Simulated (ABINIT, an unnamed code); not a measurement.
An unnamed-code input for a self-consistent single point of MgH2 (P4_2/mnm, 6 atoms in the cell) (DFT, PBE, plane waves, PAW files):

Unnamed-code input:
```yaml
crystal:
  lattice:
    - [4.441557, 0.000000, 0.000000]
    - [0.000000, 4.441557, 0.000000]
    - [0.000000, 0.000000, 2.969054]
  atoms:
    - { symbol: Mg, position: [0.500000, 0.500000, 0.500000] }
    - { symbol: Mg, position: [0.000000, 0.000000, 0.000000] }
    - { symbol: H, position: [0.695570, 0.695570, 0.000000] }
    - { symbol: H, position: [0.304430, 0.304430, 0.000000] }
    - { symbol: H, position: [0.804430, 0.195570, 0.500000] }
    - { symbol: H, position: [0.195570, 0.804430, 0.500000] }
basis:
  ecutwfc: 420.0 eV
kpoints:
  mp_grid:
    grid: [6, 6, 9]
hamiltonian:
  xc: pbe
  pseudopotentials:
    paw: { folder: ./paw }
    kind: paw
scf:
  occupations:
    method: fixed
output:
  forces: true
  eigenvalues: true
  stress: true
```

### Question
Write the same calculation as an input for ABINIT.

### Answer
This is the input that was run; spellings and numerical settings could be chosen otherwise.

```
# MgH2, JTH v2.0 PBE PAW
pp_dirpath "./"
pseudos "Mg.GGA_PBE-JTH.xml, H.GGA_PBE-JTH.xml"
acell 3*1.0 Angstrom
rprim
         4.4415570000    0.0000000000    0.0000000000
         0.0000000000    4.4415570000    0.0000000000
         0.0000000000    0.0000000000    2.9690540000
natom 6
ntypat 2
znucl 12 1
typat 1 1 2 2 2 2
xred
         0.5000000000    0.5000000000    0.5000000000
         0.0000000000    0.0000000000    0.0000000000
         0.6955700000    0.6955700000    0.0000000000
         0.3044300000    0.3044300000    0.0000000000
         0.8044300000    0.1955700000    0.5000000000
         0.1955700000    0.8044300000    0.5000000000
ecut 30
pawecutdg 60
pawxcdev 0
ixc 11
occopt 1
nband 14
kptopt 1
ngkpt 6 6 9
nshiftk 1
shiftk 0 0 0
nstep 100
toldfe 1.0e-09
diemac 9
prtwf 0
prtden 0
prtvol 1
enunit 1
```

Basis settings and potentials, where a program has them, do not carry over. This input uses DFT, PBE, plane waves, PAW (JTH v2.0 PBE PAW). Both were run: pressure 2.56 GPa in the unnamed code and 2.71 in ABINIT; largest force 0.015 eV/Å in the unnamed code and 0.017 in ABINIT; gap on the mesh 3.993 eV in the unnamed code and 3.991 in ABINIT. The unnamed code's pressure is the one without its finite-basis correction.

On the unnamed code: the starting cell comes from a database of computed structures (which also holds hypothetical and non-ambient phases and stackings), without a prior relaxation at this level. Its lattice was rescaled by a random factor within 2.5 % of one. For this run, on top of that: lattice scaled by 0.98.

On ABINIT: the starting cell comes from a database of computed structures (which also holds hypothetical and non-ambient phases and stackings), without a prior relaxation at this level. Its lattice was rescaled by a random factor within 2.5 % of one. For this run, on top of that: lattice scaled by 0.98.
